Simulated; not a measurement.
Functionals compared on the (101) surface of anatase TiO2 in its 1x1 cell (cut with top plane O, bottom plane O), outermost plane spacing 0.73 Å in the ideal cut, in the program (plane waves, PAW). The structure was relaxed with PBE; the other rows are single points on it, each with its references at the same level. Cutoff 420 eV (500 eV for r2SCAN). Ionisation potential less electron affinity is the bulk band gap; PBE's edges come from a band calculation, the others move with the bulk's levels on the slab's mesh. HSE06 used the coarser mesh 4x3x1.

Model: 24-atom slab, O16Ti8, 13.0 Å thick at the start, 7x5x1 mesh, Fermi-Dirac 0.025 eV, dipole correction, all atoms relaxed; held to the part of the start's symmetry that mesh and held atoms allow; no spin, no spin-orbit, no U. These notes are the PBE run's.

A dash marks a value that is undefined for that row or was read on another mesh.

```json
[
 {"functional": "PBE", "surface energy (J/m²)": "0.45", "ionisation potential (eV)": "7.43", "electron affinity (eV)": "5.30", "gap of the slab on its k-mesh (eV)": "2.40", "highest filled level below the top vacuum level (eV)": "7.42", "rough cost of the single point": "–"},
 {"functional": "LDA", "surface energy (J/m²)": "0.80", "ionisation potential (eV)": "7.77", "electron affinity (eV)": "5.75", "gap of the slab on its k-mesh (eV)": "2.31", "highest filled level below the top vacuum level (eV)": "7.77", "rough cost of the single point": "roughly 110 core-seconds"},
 {"functional": "PBEsol", "surface energy (J/m²)": "0.60", "ionisation potential (eV)": "7.47", "electron affinity (eV)": "5.39", "gap of the slab on its k-mesh (eV)": "2.36", "highest filled level below the top vacuum level (eV)": "7.47", "rough cost of the single point": "around 110 core-seconds (rough)"},
 {"functional": "RPBE", "surface energy (J/m²)": "0.26", "ionisation potential (eV)": "7.29", "electron affinity (eV)": "5.12", "gap of the slab on its k-mesh (eV)": "2.44", "highest filled level below the top vacuum level (eV)": "7.28", "rough cost of the single point": "very roughly 110 core-seconds"},
 {"functional": "r2SCAN", "surface energy (J/m²)": "?", "ionisation potential (eV)": "?", "electron affinity (eV)": "?", "gap of the slab on its k-mesh (eV)": "?", "highest filled level below the top vacuum level (eV)": "?", "rough cost of the single point": "very roughly 3 core-minutes"},
 {"functional": "HSE06", "surface energy (J/m²)": "0.60", "ionisation potential (eV)": "8.53", "electron affinity (eV)": "4.92", "gap of the slab on its k-mesh (eV)": "–", "highest filled level below the top vacuum level (eV)": "–", "rough cost of the single point": "about 18 core-minutes (a rough figure)"}
]
```

Problem. Complete the blanks.

Solution. 
- r2SCAN, surface energy (J/m²): 0.68
- r2SCAN, ionisation potential (eV): 7.79
- r2SCAN, electron affinity (eV): 5.29
- r2SCAN, gap of the slab on its k-mesh (eV): 2.76
- r2SCAN, highest filled level below the top vacuum level (eV): 7.78

The program is a quantum-chemistry and plane-wave code.
